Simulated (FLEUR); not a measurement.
Worked example: self-consistent single point of HfO2 (I4mm, 3 atoms in the cell) in FLEUR.

Computed with PBE, all-electron FLAPW (FLEUR), scalar-relativistic valence.

The change in words: lattice scaled by 0.98; kpt_div: 4 4 4 → 15 15 15; kpt_gamma: true → false. Reference geometry:
```yaml
crystal:
  lattice:
    - [0.00000, 2.53238, 2.53238]
    - [2.53238, 0.00000, 2.53238]
    - [2.53238, 2.53238, 0.00000]
  atoms:
    - { symbol: Hf, position: [0.00987, 0.00987, 0.99013] }
    - { symbol: O, position: [0.25000, 0.25000, 0.25000] }
    - { symbol: O, position: [0.75000, 0.75000, 0.75000] }
```

Reference input (self-consistent single point, DFT, PBE, all-electron FLAPW (FLEUR), scalar-relativistic valence): Kmax = 4.4 1/bohr; GmaxXC = 17.6 1/bohr; xcFunctional = pbe; jspins = 1; l_soc = F; mode = hist; fermiSmearingEnergy = 0.00073499 Htr; mesh (inpgen div1-3) = 4 4 4; inpgen gamma flag = true; Gmax = 17.6 1/bohr; numbands = 0; maxIterBroyd = 25. This run's input differs from it in these lines:

```diff
@@ -3,5 +3,5 @@
 &input film=f /
--0.0000000000 4.7855046435 4.7855046435
-4.7855046435 -0.0000000000 4.7855046435
-4.7855046435 4.7855046435 -0.0000000000
+-0.0000000000 4.6897937947 4.6897937947
+4.6897937947 -0.0000000000 4.6897937947
+4.6897937947 4.6897937947 -0.0000000000
 1.0
@@ -15,3 +15,3 @@
 &comp jspins=1 /
-&kpt div1=4 div2=4 div3=4 gamma=t /
+&kpt div1=15 div2=15 div3=15 /
 &end /
@@ -44,5 +44,5 @@
          <bravaisMatrix>
-            <row-1>    0.0000000000000000     4.7855046435000004     4.7855046435000004</row-1>
-            <row-2>    4.7855046435000004     0.0000000000000000     4.7855046435000004</row-2>
-            <row-3>    4.7855046435000004     4.7855046435000004     0.0000000000000000</row-3>
+            <row-1>    0.0000000000000000     4.6897937946999999     4.6897937946999999</row-1>
+            <row-2>    4.6897937946999999     0.0000000000000000     4.6897937946999999</row-2>
+            <row-3>    4.6897937946999999     4.6897937946999999     0.0000000000000000</row-3>
          </bravaisMatrix>
```

The program printed (abridged):

```
 Iteration:     1   Distance:      31.79378686 me/bohr^3
 Iteration:     2   Distance:      27.36791701 me/bohr^3
 Iteration:     3   Distance:      10.58880587 me/bohr^3
 Iteration:     4   Distance:       9.39629133 me/bohr^3
 Iteration:     5   Distance:       5.39102367 me/bohr^3
   [... 9 lines left out ...]
 Iteration:    15   Distance:       0.00006203 me/bohr^3
 Iteration:    16   Distance:       0.00003287 me/bohr^3
 Iteration:    17   Distance:       0.00001647 me/bohr^3
 Iteration:    18   Distance:       0.00000540 me/bohr^3
 Reset of history
 Run finished successfully
 Stop message:
   Structural relaxation: new displacements generated

[file out, last iteration]
             iter=     19
[...]
          total density-effective poten   -2.6335177157E+04
          total charge density-energy d   -3.2721765746E+02
 Updated energy parameters for spin:           1
[...]
 fermi energy and band-weighting factors:

[...]
FERMIE:
          first approx. to ef    (T=0)  :   0.423112 htr   (energy of the highest occ. eigenvalue)
          number of occ. states  (T=0)  :       5472
          first approx. to seigv (T=0)  :  -4.234802 htr
          sum of weights of occ. states :  19.000000
          sum of semicore charge        :   0.000000 e
FERHIS:  Fermi-Energy by histogram:
          bandgap                     :   0.147386 htr
   [... lines left out ...]
          charge neutrality (T=0)     :   0.000000    (zero if the highest occ. eigenvalue is "entirely" occupied)
 Direct bandgap for spin            1 :   0.14914655112175751       Htr
 ---->    free energy=                    -15248.5493250190 htr
   [... lines left out ...]
      extrapolation for T->0
 ---->    total electron energy=          -15248.5493250190 htr
 ***** TOTAL FORCES ON ATOMS *****
 TOTAL FORCE FOR ATOM TYPE=  1  X=  0.000   Y=  0.000   Z=  0.093
                       FX_TOT= 0.000000 FY_TOT= 0.000000 FZ_TOT=-0.008671
 TOTAL FORCE FOR ATOM TYPE=  2  X=  2.345   Y=  2.345   Z=  2.345
                       FX_TOT= 0.000000 FY_TOT= 0.000000 FZ_TOT= 0.004180
```

The run converged in 18 iterations. FLEUR gives forces in its relaxation mode, with a further iteration, so its stop message speaks of a relaxation. Against the reference run the free energy rises by 53.1 meV/atom, the largest force goes from 0.297 to 0.446 eV/Å and the gap on the mesh goes from 3.800 to 4.011 eV.

The starting cell has typed, rounded lattice constants, without a prior relaxation at this level. Its lattice was rescaled by up to half a per cent. The structure is cubic fluorite HfO2, a high-temperature phase and not the monoclinic ground state. The Hf atom was moved a little off its site on purpose, which lowers the symmetry to I4mm. For this run, on top of that: lattice scaled by 0.98. Spin-orbit coupling is off. Values depend on the basis (sphere radii, cutoffs, local orbitals), which need not be converged.

Cost on one core of a shared machine: roughly 8 min.
